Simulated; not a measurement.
**Thickness series in Mg2Ge**

The parent structure is Mg$_{2}$Ge in the anti-fluorite structure (space group Fm-3m, No. 225; a = 6.4212 Å). Axes: x, y, z lie along the cube axes.

Free-standing slabs (3 atom(s) a layer) normal to [111] with 15 Å of vacuum; in-plane cell held at bulk.

Method: PBE (plane waves to 420 eV, PAW, scalar-relativistic without spin-orbit coupling).

Only one of these has a direct gap. Which?
A. 5 layers
B. 1 layer
C. 4 layers

B, 1 layer. Computed: 4 layers: indirect, Γ → M; 5 layers: indirect, Γ → M; 1 layer: direct at Γ

Stability against distortions was not tested. k-point labels follow each cell's own Brillouin zone.

The program is a quantum-chemistry and plane-wave code.
